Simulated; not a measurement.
Troubleshooting the program: a failed run on KMnF3 (P1, 5 atoms in the cell). The aim is a self-consistent single point with DFT, LDA (PW92)+U, plane waves, default PAW files made with PBE.

Cell that was meant: a = 4.1893 Å, b = 4.1893 Å, c = 4.1893 Å, α = 90.00°, β = 90.00°, γ = 90.00°.

Part of the input:

Input:
```yaml
    - [0.00000000, 4.18930000, 0.00000000]
    - [0.00000000, 0.00000000, 4.18930000]
  atoms:
    - { symbol: F, position_ang: [0.45852726, 0.00688302, 0.00318806] }
    - { symbol: F, position_ang: [0.01488039, 0.47876577, -0.01701694] }
    - { symbol: F, position_ang: [-0.00014244, -0.00737736, 0.51783518] }
    - { symbol: K, position_ang: [0.51282478, 0.50003066, 0.49320210] }
    - { symbol: Mn, position_ang: [0.01390848, 0.02170476, 0.00279007], spin: 4.0 }
kpoints:
  mp_grid:
    grid: [5, 5, 5]
```

Log, with long lists cut:

```
SCF iter   1: F=—  HF=-4417.226927 eV  |F-HF|=—  |Δ(HF+E_count)|=         —  Δρ=4.90e-1 (↑3.11e-1 ↓4.90e-1)  dr2=2.37e2  dr2_m=1.73e1  M=0.996 μB ∫|m|=1.023 μB  β_m=0.30  ethr=3.10e-3  ⟨swp⟩=28.3  Hψ=54949  notcnv=0  defer=3
all-band conjugate gradients solve this SCF's bands
preconditioner: auto → none
   [... lines left out ...]
SCF iter  23: F=—  HF=-4324.955915 eV  |F-HF|=—  |Δ(HF+E_count)|=   2.29e-9  S|Δr|=    0.00e0  Δρ=6.50e-7 (↑6.50e-7 ↓5.64e-7)  dr2=1.92e-10  dr2_m=2.03e-10  M=0.000 μB ∫|m|=0.000 μB  β_m=0.68  ethr=2.96e-12  ⟨swp⟩=8.2  Hψ=17527  notcnv=0
SCF iter  24: F=-4324.955915 eV  HF=-4324.955915 eV  |F-HF|=7.28e-12  |Δ(HF+E_count)|=  2.11e-10  S|Δr|=    0.00e0  Δρ=1.94e-7 (↑1.83e-7 ↓1.94e-7)  dr2=2.16e-11  dr2_m=1.80e-11  M=-0.000 μB ∫|m|=0.000 μB  ethr=1.00e-12  ⟨swp⟩=6.2  Hψ=11783  notcnv=0
Error: refused after 24 iterations: one_centre_occupation = 2.81e0 (threshold 2.00e0); read on the F atom at site 0 (counted from 0), in its partial waves of l = 2. The loop had accepted its state. The figure is how many electrons the atom's PAW partial-wave expansion lays in one spin orbital inside its sphere. Of a state that the partial waves describe, at an atom whose sphere does not reach far into another's, it is at most what a level can hold: about one, and more with the corrected tetrahedra; the threshold leaves room over one. Most likely the run has filled a ghost state, a level that the dataset's projectors bind and the atom lacks (a dataset that is sound under one [...]
```

Task: What caused this, and what should be changed?

Result: The fault is this: fractional positions typed under position_ang. Numbers meant as fractions of the cell vectors were read as lengths, or the reverse, so the atoms sit in the wrong places. To fix it, make label and numbers agree, by changing either. The run ended without a result after 24 iterations.

The sound input it was made from differs as follows (other fixes are possible):
```diff
-    - { symbol: F, position_ang: [0.45852726, 0.00688302, 0.00318806] }
-    - { symbol: F, position_ang: [0.01488039, 0.47876577, -0.01701694] }
-    - { symbol: F, position_ang: [-0.00014244, -0.00737736, 0.51783518] }
-    - { symbol: K, position_ang: [0.51282478, 0.50003066, 0.49320210] }
-    - { symbol: Mn, position_ang: [0.01390848, 0.02170476, 0.00279007], spin: 4.0 }
+    - { symbol: F, position: [0.45852700, 0.00688100, 0.00318900] }
+    - { symbol: F, position: [0.01488100, 0.47876400, -0.01701500] }
+    - { symbol: F, position: [-0.00014300, -0.00737700, 0.51783500] }
+    - { symbol: K, position: [0.51282500, 0.50002900, 0.49320200] }
+    - { symbol: Mn, position: [0.01391000, 0.02170400, 0.00278900], spin: 4.0 }
```

With that input, the run converged in 13 iterations: free energy E − TS (on the zero of these files) -7721.5960 eV; top of the valence band (on the code's own zero) 5.87 eV; gap on the k-point mesh 2.13 eV; pressure 0.60 GPa; largest force (vector length) 2.646 eV/Å (DFT, LDA (PW92)+U, plane waves, default PAW files made with PBE).

On the sound input: the starting cell comes from a database of published, mostly measured structures (it also holds non-ambient and calculated ones), without a prior relaxation at this level. Its atoms were displaced at random from the sites of space group no. 221. With one magnetic atom in the cell only a parallel order is possible. With U or open f shells several self-consistent states can exist. Forces in this geometry exceed 1 eV/Å. The program's pressure includes its estimate of the finite-basis (Pulay) stress. Without the estimate this run gives -0.10 GPa.

These are the values that this program gave, and no reference: magnets with a U can end in a higher state.
